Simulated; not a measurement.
**The (321) surface of bcc Nb in its 1x1 cell, outermost plane spacing 0.88 Å in the ideal cut**

All values below come from PBE (plane waves to 420 eV, PAW).

Set-up: 12 atoms, 9.7 Å thick at the start (thin: gaps and levels are the slab's own); mesh 13x6x1; 0.1 eV smearing; dipole correction on; all atoms relaxed; symmetry of the start imposed; no spin, no spin-orbit, no U.

```
Quantity                                              Value
-----------------------------------  ----------------------
surface energy (mean of both faces)              2.29 J/m^2
surface energy before relaxation                  2.44 J/m²
work function of the top face                       4.05 eV
energy released by relaxation                       0.39 eV
cost                                 roughly 8 core-minutes
```
